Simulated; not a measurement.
# Effect of Pb on a Se site on SiSe2

The reference is a 12-atom supercell of SiSe2 (space group Ibam, No. 72; a = 6.3014 Å, b = 9.3016 Å, c = 5.8556 Å; made of chains) at its relaxed geometry.

Now apply this change: a neutral Pb on a Se site, atoms relaxed at fixed cell, starting from a slightly rattled geometry.

All numbers come from PBEsol, scalar-relativistic without spin-orbit coupling. Γ-centred 3×4×4 mesh, Fermi–Dirac width 0.01 eV.

| quantity | base | changed | shift |
|---|---|---|---|
| pressure | 0.0 GPa | 0.8 GPa | +0.8 GPa |
| largest displacement of a host atom from its site in the perfect cell | – | 0.41 Å | – |
| shift of the substituted atom off its lattice site | – | 1.35 Å | – |

In so small a cell the defect repeats every few ångströms: this is an ordered compound, not a dilute defect. Seeded moments were not kept for Pb on a Se site. No dispersion term is included in the PBEsol runs. The defect cell is spin-polarised and ends with 0.0 μB.
